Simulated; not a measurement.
Consider ZnSe in the zinc blende structure (space group F-43m, No. 216; a = 5.733 Å). Axes: x, y, z lie along the cube axes.

All numbers come from an electronic-structure code, PBE, PAW, cutoff 420 eV, no spin-orbit coupling.

Strains are applied to the cell and any free atomic positions relax.

One change was made to it. Results:

| quantity | base | after |
|---|---|---|
| band gap | 1.15 eV | 1.00 eV |
| pressure (mean of the normal stresses, compression positive) | 0.00 GPa | -1.58 GPa |

**Question.** Which change produced these results?
A. uniaxial strain ε_zz = −0.50 %
B. uniaxial strain ε_zz = +2.00 %
C. uniaxial strain ε_zz = +2.50 %
D. uniaxial strain ε_zz = +3.00 %

**Answer.** D, uniaxial strain ε_zz = +3.00 %. For comparison, the pressure in the other runs: uniaxial strain ε_zz = −0.50 % gives 0.28 GPa; uniaxial strain ε_zz = +2.50 % gives -1.34 GPa; uniaxial strain ε_zz = +2.00 % gives -1.08 GPa.

No phonon test of stability was made.
